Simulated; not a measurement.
Consider BaHfO$_{3}$ in the cubic perovskite structure (space group Pm-3m, No. 221).

```yaml
crystal:
  lattice:
    - [4.15746, 0.00000, 0.00000]
    - [0.00000, 4.15746, 0.00000]
    - [0.00000, 0.00000, 4.15746]
  atoms:
    - { symbol: Ba, position: [0.00000, 0.00000, 0.00000] }
    - { symbol: Hf, position: [0.50000, 0.50000, 0.50000] }
    - { symbol: O, position: [0.00000, 0.50000, 0.50000] }
    - { symbol: O, position: [0.50000, 0.50000, 0.00000] }
    - { symbol: O, position: [0.50000, 0.00000, 0.50000] }
```

Levels (PAW): PBEsol (420 eV, scalar-relativistic without spin-orbit coupling); HSE06 (420 eV, scalar-relativistic without spin-orbit coupling).

The geometry is relaxed with PBEsol.

- PBEsol band gap: 3.58 eV

Question: Predict the band gap from HSE06.

Answer: The band gap grows by 1.63 eV (3.58 eV → 5.21 eV).

Single points use the geometry relaxed with PBEsol. HSE06 was sampled on its mesh, a few special points and the semilocal edge points, so its gap is an upper bound. Spin-orbit coupling, missing from the scalar runs, can matter with Hf. No phonon test of stability was made.
